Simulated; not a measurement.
Fault energy along a straight shift: rock-salt LiF, (100) plane

A periodic column of 12 atoms of rock-salt LiF, 12.2 Å high, is shifted on one (100) plane along ½⟨110⟩ by a part s of the full lattice translation (2.88 Å), which needn't be a system on which this crystal slips. Atoms relax along the normal alone. The height of the cell is held, which stores elastic energy in the column and can raise γ by a tenth or more near the midpoint. γ counts from the perfect crystal, is rounded to 10 mJ/m² and is symmetric about s = 0.5. Two Fourier terms, γ = A·sin²(πs) + B·sin²(2πs), make γ/x = (A + 4B) - 4B·x a line in x = sin²(πs), since sin²(2πs) = 4x(1 - x). The numbers are results of PBE (plane waves to 420 eV, PAW), not measurements. All rows share a 10×10×3 k mesh and Fermi-Dirac smearing of 0.05 eV (energies taken to zero smearing), without spin polarisation or spin-orbit coupling. Tilting the cell moves the k points along the normal.

| s | x | γ/x (J/m²) | γ (mJ/m²) |
|---|---|---|---|
| 0.10 | 0.095 | 1.16 | 110 |
| 0.16 | 0.232 | 1.16 | 270 |
| 0.22 | 0.406 | 1.11 | 450 |
| 0.28 | 0.594 | 1.03 | 610 |
| 0.34 | 0.768 | 0.95 | 730 |
| 0.50 | 1.000 | ? | ? |

Taking a straight line for γ/x over the 5 complete rows: With u = x - 0.42, the rows have u = -0.32500, -0.18800, -0.01400, 0.17400, 0.34800. Means: u -0.0010000, γ/x 1.082. About the means, the sum of products is -0.095390 and the sum of squares of u is 0.29254; the slope is their ratio. Least squares gives γ/x = 1.082 - 0.326·u. Residuals (row less fit): -0.028, 0.017, 0.023, 0.005, -0.019; standard error 0.026 (degrees of freedom: 3). The slope is -4B, so B = 0.08 J/m².

### Question
Predict the withheld γ/x at x = 1.000 from the fit, and compare with the calculation.

### Answer
u = 0.58000, so γ/x = 1.082 - 0.326 × 0.58000 = 0.893 J/m². The calculation gives 0.87 J/m², 0.023 J/m² below the prediction (7.9 % of the range of γ/x in the table). The row lies outside the fitted rows, so this is an extrapolation.

A run at s = 0.41 isn't shown. The withheld row is the midpoint of the path, where γ/x = γ = A; a path off this straight line can cost less. Only series are tabulated that rise all the way to the midpoint and whose fitted rows scatter about the line by under 15 % of the table's range (standard error). Where residuals curve, a third Fourier term may be missing.

Each row is one calculation, so residuals can be the form's limits or numerical noise.
